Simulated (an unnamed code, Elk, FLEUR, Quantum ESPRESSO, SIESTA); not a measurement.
## Code comparison for double-hcp Co (P6_3/mmc, 4 atoms in the cell, stacking ABAC; not the ordinary hcp phase)

Self-consistent single point, at a second geometry (lattice scaled by 0.98). First geometry:

```xyz
4
Lattice="2.4664 0.0000 0.0000 -1.2332 2.1359 0.0000 0.0000 0.0000 8.0745" Properties=species:S:1:pos:R:3 pbc="T T T"
Co     0.0000     0.0000     0.0000
Co     0.0000     0.0000     4.0372
Co     0.0000     1.4240     2.0186
Co     1.2332     0.7120     6.0559
```
Moments meant for the start (each program seeds them in its own way; μB, in the order of the atoms Co Co Co Co): 3.0 3.0 3.0 3.0.

Shared settings, as the unnamed code writes them: kpoints.mp_grid.grid = 14 14 4; scf.occupations.method = fermi_dirac; scf.occupations.width = 0.0073 Ry. Potentials and cutoffs stand in the table.

```
code                                                                                                                                model  ΔF from the first geometry (meV/atom)  pressure (GPa)  size of the net moment (μB/atom)           cutoff
----------------  -----------------------------------------------------------------------------------------------------------------------  -------------------------------------  --------------  --------------------------------  ---------------
unnamed                                                                                                            PBE, default PAW files                                   50.9           21.49                              1.55          30.9 Ry
SIESTA            GGA PBE, numerical atomic orbitals DZP, PseudoDojo PBE standard norm-conserving potentials (rewritten from UPF to PSML)                                    9.6            9.73                              1.56      grid 300 Ry
Quantum ESPRESSO                                                                          PBE, PSlibrary ultrasoft (PBE) pseudopotentials                                   48.8           19.60                              1.48            50 Ry
Elk                                                          PBE, all-electron FP-LAPW, Elk's shipped species files, default APW+lo basis                                   48.3               –                              1.55         rgkmax 7
FLEUR                                                                        PBE, all-electron FLAPW (FLEUR), scalar-relativistic valence                                   50.9               –                              1.54  Kmax 3.6 1/bohr
```

For Quantum ESPRESSO (by 1.5 GPa) the energy change implies a higher mean pressure, against the two pressures, than for the other programs: a sign of finite-basis (Pulay) stress.

A dash marks a value that a program does not give, or that is left out as unsure.

On the unnamed code's run: the magnetic order is the one reached from the typed start; others were not searched systematically.

The spread over the programs that give each value: ΔF from the first geometry within 41.3 meV/atom; pressure within 11.76 GPa; size of the net moment within 0.08 μB/atom.

SIESTA uses small atom-centred bases, whose incompleteness enters pressures, forces and empty levels differently from a plane-wave cutoff. Elk and FLEUR treat all electrons, but the usual bases taken here (sphere radii, linearisation, local orbitals, empty states) were not tested for convergence, so the values are no reference for the others. The unnamed code's pressure is given at a fixed set of plane waves, as the other plane-wave codes print theirs; with its correction for the finite basis it is 21.68 GPa. In the pressure, SIESTA (by 10.81) lies more than 1 GPa from the median of the plane-wave programs. Its ΔF (9.6 meV/atom, against 48.3 to 50.9 for the others) stands apart too; its DZP basis was not tested for convergence, so neither value should be taken as PBE's answer for Co.

The starting cell comes from a database of computed structures (which also holds hypothetical and non-ambient phases and stackings), without a prior relaxation at this level. Its lattice was rescaled by a random factor within 2.5 % of one. For this run, on top of that: lattice scaled by 0.98.

Keys are those of the unnamed code.
